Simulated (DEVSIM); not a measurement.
Structure: Au/ZrO2/p-Ge capacitor, at 300 K.

Layer 1 from the left is ZrO2, thickness (nm) 15.0. Layer 2 from the left is Ge, thickness (nm) 890, Na (cm⁻³) 4.5e17.

Metal gate on the left, work function 5.1 eV. Fixed charge at the semiconductor interface -1.2e11 cm⁻² (in units of +e); no interface traps.

Constants are typed, rounded textbook-type inputs, not results; the design itself was drawn at random and stands for no fabricated device. Values at 300 K.

ZrO2: gap (eV) 5.7, affinity (eV) 2.6, permittivity 25. Ge: gap (eV) 0.664, affinity (eV) 4, permittivity 16, Nc (cm⁻³) 1.04e19, Nv (cm⁻³) 6e18.

Simulated with DEVSIM: 1D Poisson equation in equilibrium, Boltzmann statistics, complete ionisation; no quantum confinement or tunnelling. Metal contacts follow the ideal Schottky-Mott rule: no Fermi-level pinning, no interface dipoles.

Question: What does the simulation give for the threshold voltage (band bending 2φF)?

Answer: threshold voltage (band bending 2φF) 1.25 V.
